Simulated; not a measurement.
Band offsets of InAs less GaAs at a (001) junction, both in the zinc blende type on the lattice of GaAs, plain interfaces, from a 5/9 superlattice relaxed at PBE. Every level ran on that geometry; hybrids on coarser meshes.

Levels used, each named beside its values: PBE (plane waves to 420 eV, PAW); HSE06 (plane waves to 420 eV, PAW); HSE06 with spin-orbit coupling (plane waves to 420 eV, PAW). Geometries and values that name no level are of the first. Values not marked SOC have no spin–orbit coupling; PBE gaps are too small against experiment. Its k-point mesh 8×8×1, Fermi–Dirac width 0.01 eV. HSE06 ran on meshes of its own (5×5×4, 5×5×3, 4×4×1, 4×4×3); its edges and gaps are taken over the mesh and over extra points off it, mostly where PBE has its edges.

```csv
level,valence offset (eV),conduction offset (eV),alignment
HSE06,+0.41,-0.45,–
HSE06+SOC,+0.40,-0.43,type I
```

Q: Why is there no PBE row?

A: PBE closes the gap, or all but closes it, in a layer or in the superlattice, so band counts don't tell its edges and its line-up can't be trusted.
